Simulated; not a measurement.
Free zigzag chain of Ni atoms

Levels: PBE (plane waves to 420 eV, PAW); r2SCAN (plane waves to 500 eV, PAW). Unmarked values and the geometry are of the first. Mesh 1×1×82. Collinear spin, started with parallel moments, and moments remain. Isolated but for its images some 11 Å away. A hypothetical model. Symmetry and one short period hold its shape; lower forms weren't sought. Pairing of the atoms along the axis, which can open a gap, is among the distortions not tried. But the electrons break the symmetry of the evenly spaced atoms at both levels, and under PBE each atom feels a force of 0.16 eV/Å along the axis. The r2SCAN gap rests on this broken symmetry: with an odd number of electrons of each spin in the period, a density with the full zigzag symmetry would have no gap. No Hubbard term is applied. Fermi–Dirac width 0.02 eV.

| Quantity | Result |
|---|---|
| period along the axis (2 atoms) | 3.409 Å |
| net spin moment | 1.93 μB a period |
| PBE gap | none (under 0.01 eV) |
| r2SCAN gap at this geometry (broken-symmetry state) | 0.20 eV |

```xyz
2
Lattice="12.5000 0.0000 0.0000 0.0000 11.0000 0.0000 0.0000 0.0000 3.4091" Properties=species:S:1:pos:R:3 pbc="T T T"
Ni     5.6018     5.5000     0.0000
Ni     6.8982     5.5000     1.7046
```
